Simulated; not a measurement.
A structure of bcc V (1 1 0) on rock-salt MgO (1 1 0) (film strained to the substrate, started from cuts of the bulks and a machine-learned relaxation; slabs Mg10O10 and V10, which can lie off the formulas) off equilibrium:

```yaml
crystal:
  lattice:
    - [3.00777, 0.00000, 0.03596]
    - [3.00777, 4.25362, 0.01680]
    - [-0.67566, 0.23120, 27.15009]
  atoms:
    - { symbol: Mg, position: [0.26486, 0.99018, 0.10046] }
    - { symbol: Mg, position: [0.25181, 0.49244, 0.04776] }
    - { symbol: Mg, position: [0.29402, 0.98469, 0.21266] }
    - { symbol: Mg, position: [0.28142, 0.48737, 0.15798] }
    - { symbol: Mg, position: [0.30964, 0.98076, 0.32429] }
    - { symbol: Mg, position: [0.30399, 0.48227, 0.26865] }
    - { symbol: Mg, position: [0.30998, 0.98056, 0.43513] }
    - { symbol: Mg, position: [0.31067, 0.48032, 0.38033] }
    - { symbol: Mg, position: [0.31289, 0.98125, 0.54535] }
    - { symbol: Mg, position: [0.30863, 0.48120, 0.49258] }
    - { symbol: O, position: [0.75467, 0.99251, 0.05066] }
    - { symbol: O, position: [0.76736, 0.49018, 0.10322] }
    - { symbol: O, position: [0.78259, 0.98729, 0.15898] }
    - { symbol: O, position: [0.79426, 0.48464, 0.21356] }
    - { symbol: O, position: [0.80372, 0.98242, 0.26899] }
    - { symbol: O, position: [0.80943, 0.48096, 0.32416] }
    - { symbol: O, position: [0.81103, 0.98041, 0.37957] }
    - { symbol: O, position: [0.81169, 0.48059, 0.43412] }
    - { symbol: O, position: [0.80981, 0.98145, 0.48984] }
    - { symbol: O, position: [0.81279, 0.48176, 0.54231] }
    - { symbol: V, position: [0.80414, 0.49331, 0.63727] }
    - { symbol: V, position: [0.80311, 0.99399, 0.64453] }
    - { symbol: V, position: [0.25638, 0.99788, 0.71952] }
    - { symbol: V, position: [0.25577, 0.49752, 0.71747] }
    - { symbol: V, position: [0.72112, 0.50100, 0.79560] }
    - { symbol: V, position: [0.72014, 0.00125, 0.79630] }
    - { symbol: V, position: [0.20543, 0.00256, 0.87464] }
    - { symbol: V, position: [0.20628, 0.50239, 0.87266] }
    - { symbol: V, position: [0.70504, 0.50146, 0.94832] }
    - { symbol: V, position: [0.70560, 0.00105, 0.95496] }
```

Method: PBE (plane waves to 420 eV, PAW). No spin–orbit coupling; the runs are not spin-polarised. Its k-point mesh 13×7×1, Fermi–Dirac width 0.05 eV.

Problem. What forces act on the atoms (eV/Å, in the order given), and what is the pressure?

Solution. 
| atom | Fx | Fy | Fz |
|---|---|---|---|
| Mg1 | -0.017 | 0.000 | 0.621 |
| Mg2 | 0.004 | -0.008 | 0.840 |
| Mg3 | -0.022 | 0.007 | 0.380 |
| Mg4 | -0.016 | 0.000 | 0.442 |
| Mg5 | -0.020 | 0.018 | -0.108 |
| Mg6 | -0.023 | 0.016 | 0.167 |
| Mg7 | 0.015 | 0.002 | -0.475 |
| Mg8 | -0.004 | 0.010 | -0.355 |
| Mg9 | 0.032 | -0.014 | -0.871 |
| Mg10 | 0.025 | -0.005 | -0.662 |
| O11 | 0.015 | -0.022 | -1.505 |
| O12 | -0.005 | -0.009 | -0.920 |
| O13 | -0.005 | 0.000 | -0.543 |
| O14 | -0.015 | 0.007 | -0.275 |
| O15 | -0.022 | 0.010 | -0.117 |
| O16 | -0.024 | 0.014 | 0.067 |
| O17 | -0.014 | 0.014 | 0.253 |
| O18 | -0.005 | 0.011 | 0.552 |
| O19 | 0.009 | -0.003 | 0.957 |
| O20 | -0.005 | -0.014 | 1.587 |
| V21 | -0.160 | 0.011 | -1.485 |
| V22 | -0.131 | 0.012 | 0.862 |
| V23 | 0.042 | 0.014 | -0.232 |
| V24 | 0.174 | -0.008 | -0.033 |
| V25 | -0.008 | -0.016 | 0.210 |
| V26 | 0.041 | -0.006 | -0.158 |
| V27 | 0.021 | -0.010 | 0.066 |
| V28 | -0.006 | -0.014 | 0.287 |
| V29 | 0.047 | -0.034 | -0.931 |
| V30 | 0.079 | 0.017 | 1.377 |

Pressure: -2.65 GPa.
